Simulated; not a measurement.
Consider the following.

```
CELL_PARAMETERS angstrom
      0.00000     1.98603     1.94631
      1.98603     0.00000     1.94631
      1.98603     1.98603     0.00000
ATOMIC_POSITIONS crystal
  Pt 0.00000 0.00000 0.00000
```

No spin polarisation.

All numbers come from PBE, no SOC. k-mesh 28×28×28 (Γ-centred); smearing 0.1 eV (Fermi–Dirac).

Question: Predict the stress, band gap and space group.

Answer: Stress (xx, yy, zz, yz, xz, xy; compression positive): (4.7, 4.7, 6.5, 0.0, 0.0, 0.0) GPa
Band gap: zero
Space group: I4/mmm (No. 139)

The cells carry an imposed strain or load. Whether these cells are dynamically stable was not tested. The final runs are not spin-polarised. The cell was made from Pt in the fcc (Cu type) structure (space group Fm-3m, No. 225) by this change: uniaxial strain ε_zz = −2.00 %.
